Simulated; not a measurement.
**A computed series for CaO: response to strain**

The parent structure is CaO in the rock salt structure (space group Fm-3m, No. 225; a = 4.831 Å). Axes: x, y, z lie along the cube axes.

Strains are applied to the cell and any free atomic positions relax; under biaxial strain the out-of-plane vector relaxes too.

The values are results of DFT with PBE, PAW potentials and a 420 eV plane-wave cutoff, no spin-orbit coupling, earlier PAW set, not measurements.

Candidates:
(a) biaxial strain +1.54 %, plane normal [110], relaxed out of plane
(b) biaxial strain +0.66 %, plane normal [111], relaxed out of plane
(c) isotropic strain −4.13 %

Notes on the quantities. energy relative to the base: free energy F.

Task: Order them by energy relative to the base, lowest first.

Result: (b) biaxial strain +0.66 %, plane normal [111], relaxed out of plane (+0.9 meV/atom), (a) biaxial strain +1.54 %, plane normal [110], relaxed out of plane (+4.7 meV/atom), (c) isotropic strain −4.13 % (+82 meV/atom)

A biaxial case was relaxed in a doubled cell and then solved in the primitive one. Stability against distortions was not tested.
